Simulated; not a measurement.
Surface energy of the (110) surface of beta tin in its 1x1 cell, outermost plane spacing 2.10 Å in the ideal cut, worked from total energies, which count from the potentials' own zero.

Computed with PBE (plane waves to 420 eV, PAW).

Set-up: 6 atoms, 10.5 Å thick at the start (thin: gaps and levels are the slab's own); mesh 12x9x1; 0.1 eV smearing; dipole correction on; all atoms relaxed; start symmetry kept, larger cells not searched; no spin, no spin-orbit, no U.

```tsv
quantity	value
slab, Sn6	-36144.1709 eV
bulk cell, Sn2, on the slab's in-plane mesh	-12048.3438 eV
area of one face	13.539 Å²
```

**Question.** What surface energy follows, as the mean over the slab's two faces?

**Answer.** the slab holds N = 3 bulk cells, so E(slab) − N·E(bulk) = 0.861 eV. Divided by 2A = 27.08 Å² this is 31.8 meV/Å², and with 1 eV/Å² = 16.02 J/m², γ = 0.51 J/m².
